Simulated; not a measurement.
**MgSe: response to strain**

Start from MgSe in the rock salt structure (space group Fm-3m, No. 225).

```
CELL_PARAMETERS angstrom
      0.00000     2.75402     2.75402
      2.75402     0.00000     2.75402
      2.75402     2.75402     0.00000
ATOMIC_POSITIONS crystal
  Mg 0.00000 0.00000 0.00000
  Se 0.50000 0.50000 0.50000
```

Cartesian axes are those of the cell as printed.

Strains are applied to the cell and any free atomic positions relax; under biaxial strain the out-of-plane vector relaxes too.

Calculations: PBE (PAW; 420 eV plane waves; no spin-orbit coupling).

Notes on the quantities. energy relative to the base: free energy F.

| change | electron mass | smallest direct gap | energy relative to the base |
|---|---|---|---|
| base | 0.48 mₑ along k, 0.24 mₑ across (at X) | 2.40 eV | 0 meV/atom |
| biaxial strain −3.00 %, plane normal [001], relaxed out of plane | 0.46 mₑ along k, 0.25 mₑ across (at X) | 2.54 eV | +17 meV/atom |
| biaxial strain −2.50 %, plane normal [001], relaxed out of plane | 0.46 mₑ along k, 0.24 mₑ across (at X) | 2.51 eV | +12 meV/atom |
| biaxial strain −2.00 %, plane normal [001], relaxed out of plane | 0.47 mₑ along k, 0.24 mₑ across (at X) | 2.49 eV | +7.3 meV/atom |
| biaxial strain −1.00 %, plane normal [001], relaxed out of plane | 0.47 mₑ along k, 0.24 mₑ across (at X) | 2.44 eV | +1.8 meV/atom |
| biaxial strain −0.50 %, plane normal [001], relaxed out of plane | 0.48 mₑ along k, 0.24 mₑ across (at X) | … | … |
| biaxial strain +1.50 %, plane normal [001], relaxed out of plane | 0.45 mₑ along k, 0.24 mₑ across (at X) | 2.23 eV | +3.5 meV/atom |
| biaxial strain +2.00 %, plane normal [001], relaxed out of plane | 0.44 mₑ along k, 0.25 mₑ across (at X) | 2.18 eV | +6.1 meV/atom |
| biaxial strain +2.50 %, plane normal [001], relaxed out of plane | 0.43 mₑ along k, 0.25 mₑ across (at X) | 2.12 eV | +9.4 meV/atom |
| biaxial strain +3.00 %, plane normal [001], relaxed out of plane | 0.43 mₑ along k, 0.26 mₑ across (at X) | 2.07 eV | +13 meV/atom |

### Question
What belongs in the blanks?

### Answer

- biaxial strain −0.50 %, plane normal [001], relaxed out of plane, smallest direct gap: 2.42 eV
- biaxial strain −0.50 %, plane normal [001], relaxed out of plane, energy relative to the base: +0.4 meV/atom

Masses are band curvatures over ±0.01 Å⁻¹ around the edge. Along k means along the line from Γ to the band edge. Whether these cells are dynamically stable was not tested.
